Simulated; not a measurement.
**GaN/Al0.625Ga0.375N wurtzite (0001) superlattice on GaN (the alloy is one fixed pattern in a 16-atom cell, repeated, and so ordered)**

A (0001) superlattice of 6 layers of GaN and 6 of Al0.625Ga0.375N (both in the wurtzite type), in-plane lattice that of GaN; the cell holds Ga33N48Al15 (the alloy is one fixed pattern in a 16-atom cell, repeated, and so ordered). Offsets are the edge of Al0.625Ga0.375N less that of GaN.

Values marked by level come from PBE (plane waves to 420 eV, PAW); HSE06 (plane waves to 420 eV, PAW). Geometries and values that name no level are of the first. Scalar-relativistic, without spin–orbit coupling; PBE gaps are too small against experiment. Its k-point mesh 4×4×1, Fermi–Dirac width 0.01 eV. HSE06 ran on meshes of its own (9×9×4, 3×3×4); its edges and gaps are taken over the mesh and over extra points off it, mostly where PBE has its edges.

The period comes out as 30.93 Å and the in-plane lattice vector is 6.436 Å. The PBE gap of the superlattice over the mesh and listed points off it is 1.96 eV and the slope of the mean potential energy in GaN comes out as -2.3 MV/cm × e. The slope of the mean potential energy in Al0.625Ga0.375N comes out as +2.5 MV/cm × e. The valence offset, Al0.625Ga0.375N less GaN (PBE) comes out as -0.24 eV, the conduction offset, Al0.625Ga0.375N less GaN (PBE) comes out as +0.86 eV and the alignment (PBE) comes out as type I (straddling). The valence offset, Al0.625Ga0.375N less GaN (HSE06 edges on the PBE line-up) is -0.29 eV and the conduction offset, Al0.625Ga0.375N less GaN (HSE06 edges on the PBE line-up) is +0.87 eV. The alignment (HSE06 edges on the PBE line-up) is type I (straddling).

```xyz
96
Lattice="6.4363 0.0000 0.0000 -3.2181 5.5740 0.0000 0.0000 0.0000 30.9338" Properties=species:S:1:pos:R:3 pbc="T T T"
Ga    -0.0044     1.8615     0.0372
Ga    -1.5999     4.6397     0.0449
Ga     3.2268     1.8530     0.0389
Ga     1.6038     4.6470     0.0372
N     -0.0013     1.8594     2.0177
N     -1.6046     4.6424     2.0227
N      3.2221     1.8557     2.0191
N      1.6072     4.6454     2.0177
Ga     1.6101     0.9289     2.6557
Ga     0.0019     3.7149     2.6642
Ga     4.8287     0.9281     2.6618
Ga     3.2187     3.7151     2.6557
N      1.6094     0.9290     4.6376
N      0.0012     3.7153     4.6430
N      4.8283     0.9284     4.6413
N      3.2183     3.7157     4.6376
Ga     0.0011     1.8570     5.2811
Ga    -1.6093     4.6451     5.2787
Ga     3.2183     1.8579     5.2787
Ga     1.6105     4.6445     5.2811
N      0.0002     1.8574     7.2614
N     -1.6096     4.6453     7.2597
N      3.2180     1.8581     7.2597
N      1.6097     4.6451     7.2614
Ga     1.6097     0.9290     7.9010
Ga    -0.0004     3.7162     7.8988
Ga     4.8266     0.9294     7.9009
Ga     3.2185     3.7155     7.9010
N      1.6094     0.9294     9.8820
N     -0.0010     3.7166     9.8783
N      4.8257     0.9299     9.8819
N      3.2179     3.7155     9.8820
Ga    -0.0004     1.8595    10.5185
Ga    -1.6089     4.6449    10.5206
Ga     3.2173     1.8585    10.5254
Ga     1.6076     4.6446    10.5185
N     -0.0008     1.8608    12.4973
N     -1.6088     4.6448    12.5011
N      3.2165     1.8589    12.5102
N      1.6062     4.6443    12.4973
Ga     1.6036     0.9287    13.1440
Ga    -0.0002     3.7161    13.1464
Ga     4.8301     0.9273    13.1398
Ga     3.2157     3.7209    13.1440
N      1.5689     0.9102    15.1279
N     -0.0001     3.7161    15.1368
N      4.8641     0.9077    15.1200
N      3.2143     3.7602    15.1279
Al    -0.0050     1.8630    15.7123
Al    -1.6064     4.6434    15.7049
Ga     3.2190     1.8575    15.7117
Al     1.6022     4.6468    15.7123
N     -0.0391     1.8823    17.6293
N     -1.5730     4.6242    17.6136
N      3.2511     1.8389    17.6795
N      1.5685     4.6667    17.6293
Ga     1.5970     0.9254    18.2518
Al     0.0001     3.7159    18.2406
Al     4.8368     0.9235    18.2448
Ga     3.2152     3.7283    18.2518
N      1.5686     0.9079    20.2237
N      0.0010     3.7154    20.1668
N      4.8694     0.9047    20.1581
N      3.2162     3.7616    20.2237
Al    -0.0093     1.8658    20.7775
Al    -1.5984     4.6388    20.7809
Ga     3.2269     1.8529    20.7834
Al     1.5976     4.6491    20.7775
N     -0.0410     1.8845    22.6957
N     -1.5677     4.6211    22.6872
N      3.2547     1.8369    22.7497
N      1.5656     4.6672    22.6957
Ga     1.5971     0.9251    23.3169
Al     0.0024     3.7146    23.3153
Al     4.8387     0.9224    23.3155
Ga     3.2155     3.7282    23.3169
N      1.5693     0.9073    25.2895
N      0.0038     3.7138    25.2411
N      4.8723     0.9030    25.2275
N      3.2171     3.7613    25.2895
Al    -0.0072     1.8630    25.8494
Al    -1.5984     4.6388    25.8488
Ga     3.2283     1.8521    25.8474
Al     1.6011     4.6487    25.8494
N     -0.0388     1.8806    27.7685
N     -1.5684     4.6215    27.7555
N      3.2569     1.8356    27.8102
N      1.5701     4.6673    27.7685
Ga     1.6035     0.9250    28.3858
Al     0.0029     3.7143    28.3772
Al     4.8362     0.9238    28.3860
Ga     3.2188     3.7229    28.3858
N      1.6078     0.9268    30.3567
N      0.0028     3.7144    30.2966
N      4.8331     0.9256    30.3020
N      3.2194     3.7182    30.3567
```
